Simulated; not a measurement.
H on the unreconstructed (0001) surface of MoP (top plane Mo), one in a 2x2 cell: adsorption energies (eV for each) against ½ H2(g) (plane waves, PAW). Structures relaxed with PBE, with H held over its site by symmetry, so that a site needn't be a true minimum; the other functionals are single points on them, with slab and gas at the same level. No dispersion, zero-point or thermal terms.

```
site                     PBE   RPBE
---------------------  -----  -----
top Mo                 -0.16  -0.09
over P at depth 1.4 Å  -0.60  -0.47
hollow Mo-Mo-Mo        -0.83  -0.69
```

RPBE moves the energies by 0.12 eV on average against PBE and puts 'hollow Mo-Mo-Mo' lowest, as PBE does.

The program is a code for electronic structure.
